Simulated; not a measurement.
Pressure series in FeB4

Base system: FeB4 (space group Pnnm, No. 58; a = 4.465 Å, b = 5.261 Å, c = 2.989 Å; non-magnetic).

Cell and atoms are relaxed at each pressure.

All numbers come from PBEsol, spin-orbit coupling left out.

Notes on the quantities. enthalpy: H = E + PV relative to the base's energy.

```tsv
change	shortest interatomic distance	enthalpy
base	1.699 Å	–
pressure −2 GPa	1.701 Å	-0.09 eV/atom
pressure −1 GPa	1.700 Å	-0.04 eV/atom
pressure 0.3 GPa	1.698 Å	+0.01 eV/atom
pressure 0.7 GPa	1.698 Å	+0.03 eV/atom
pressure 1.5 GPa	1.697 Å	+0.07 eV/atom
pressure 3 GPa	1.695 Å	+0.13 eV/atom
pressure 5 GPa	___	+0.22 eV/atom
pressure 7.5 GPa	1.690 Å	+0.32 eV/atom
pressure 10 GPa	1.687 Å	+0.43 eV/atom
```

Q: Fill in the withheld entries from the trend.

A: 
- pressure 5 GPa, shortest interatomic distance: 1.693 Å

Load acts through the strain it causes; cell and atoms are relaxed under it. Whether these cells are dynamically stable was not tested. No other phases were tried under pressure. Starting moments died away, wholly or in part, for the base; another magnetic solution may exist. The final runs are not spin-polarised.
